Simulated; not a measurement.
Cell and atoms of amorphous Ni24Si24: The frame is taken from the quench, at a set temperature of 300 K (mean kinetic temperature of the stretch 309 K), run with the CHGNet potential and a short-range wall. The volume is set by the preparation, not predicted. It is a model cell: composition and starting density were chosen by hand, and all elements were melted together. Levels lie close to the Fermi energy in this frame, and no moments were tried. The stretch lasted under a few ps.

```xyz
48
Lattice="8.5123 0.0000 0.0000 0.0000 8.5123 0.0000 0.0000 0.0000 8.5123" Properties=species:S:1:pos:R:3 pbc="T T T"
Ni     2.6446     0.6298     4.0105
Ni     0.8056     0.8647     7.8883
Ni     4.2078     0.5551     7.5090
Ni     1.4864     8.0809     1.7451
Ni     6.5829     0.7086     2.6802
Ni     8.0939     5.3255     7.0649
Ni     3.4961     3.0610     5.1597
Ni     3.8372     5.3052     8.2261
Ni     5.5982     6.6639     2.6116
Ni     7.4468     2.9899     3.5340
Ni     0.7587     6.4342     4.7794
Ni     1.5878     3.4941     6.8989
Ni     5.3691     4.9249     6.2104
Ni     2.1592     7.5112     6.6274
Ni     6.6661     7.1160     5.1041
Ni     8.0722     1.9198     5.7320
Ni     2.2064     3.8660     1.0788
Ni     5.0514     2.9806     2.9557
Ni     0.2677     1.9662     1.4731
Ni     7.8067     6.0590     1.1307
Ni     4.1294     0.4584     1.8698
Ni     6.0144     2.6055     7.5303
Ni     6.3673     7.2479     7.6114
Ni     2.1703     4.8067     3.5263
Si     3.7095     3.1454     7.4162
Si     7.9122     7.1491     3.1450
Si     2.7525     6.9821     3.2857
Si     0.3580     4.4028     2.2323
Si     0.3873     4.1141     5.0175
Si     4.7802     8.3935     3.9960
Si     6.1050     4.9225     3.9642
Si     2.9393     2.5532     2.8973
Si     2.0328     1.3590     5.9341
Si     8.1632     3.0630     7.8948
Si     1.4236     5.7883     8.3128
Si     4.4902     7.0984     6.1392
Si     4.0232     4.8286     2.1926
Si     3.1752     7.4296     0.3570
Si     6.0321     5.1477     8.4293
Si     2.7220     5.2213     5.7534
Si     7.9002     8.3095     0.7220
Si     8.3920     7.7362     6.4656
Si     5.9326     2.8876     5.1524
Si     0.3774     1.0481     3.6309
Si     2.5337     1.6367     0.4960
Si     5.9248     0.5469     6.0167
Si     5.8211     0.9603     0.4337
Si     6.8484     3.3633     1.3410
```

All values below come from PBE, scalar-relativistic without spin-orbit coupling (plane waves to 420 eV, PAW). Sampling: one k-point at (1/4, 1/4, 1/4); Fermi-Dirac width 0.1 eV; no spin polarisation. One k-point is coarse where levels lie close to the Fermi energy, as here: forces can move by some tenths of an eV/Å on a denser mesh.

Q: What static pressure (without the ions' kinetic part) does the frame have on this sampling and cutoff?

A: -1.10 GPa

Q: Give the forces on the atoms.

A: 
```
atom     Fx     Fy     Fz
----  -----  -----  -----
Ni1   -0.56  -0.49  -0.73
Ni2    0.09   0.07  -1.44
Ni3   -0.89   0.01   0.59
Ni4   -0.20   0.65   0.14
Ni5    0.23  -0.19  -0.20
Ni6    0.08  -0.14  -0.63
Ni7   -0.43   0.34  -0.52
Ni8   -0.67   0.21   0.47
Ni9   -0.25   0.22  -0.06
Ni10   1.24   0.30  -0.40
Ni11   0.14  -0.12   0.56
Ni12  -0.72   0.34  -0.17
Ni13  -0.47  -0.38   0.13
Ni14   0.86  -0.22  -0.05
Ni15   0.23  -1.09  -0.47
Ni16   0.06  -0.27   0.69
Ni17   0.50  -0.21  -0.79
Ni18   1.25  -0.44   0.07
Ni19   0.17   0.64   0.31
Ni20  -0.05   0.05  -0.77
Ni21  -0.66   0.03  -0.31
Ni22  -0.59   0.84  -1.34
Ni23   0.26   0.31   0.27
Ni24   0.04  -0.35   0.43
Si25   1.26  -0.43   0.82
Si26  -0.27   0.22  -0.98
Si27   0.22  -0.32  -0.47
Si28  -0.08   0.10   0.65
Si29  -0.41   0.03  -0.69
Si30   0.71  -0.30  -0.32
Si31  -0.09   0.66  -0.37
Si32  -0.95   0.01  -0.54
Si33  -0.59   0.06   1.02
Si34   0.58  -0.58  -0.03
Si35  -0.43  -0.21   0.50
Si36  -0.75  -0.67   0.42
Si37   0.86   1.11  -0.77
Si38   0.32   0.03   0.26
Si39   0.59  -0.44   0.55
Si40   0.51   0.81   0.16
Si41  -0.72  -0.36   0.14
Si42  -0.16   0.67   0.53
Si43  -0.53  -0.53   0.67
Si44  -0.33   0.02   0.00
Si45   0.66  -0.06   0.63
Si46   1.02   1.02   0.40
Si47   0.28  -0.57   1.35
Si48  -1.32  -0.38   0.30
```
(forces in eV/Å)
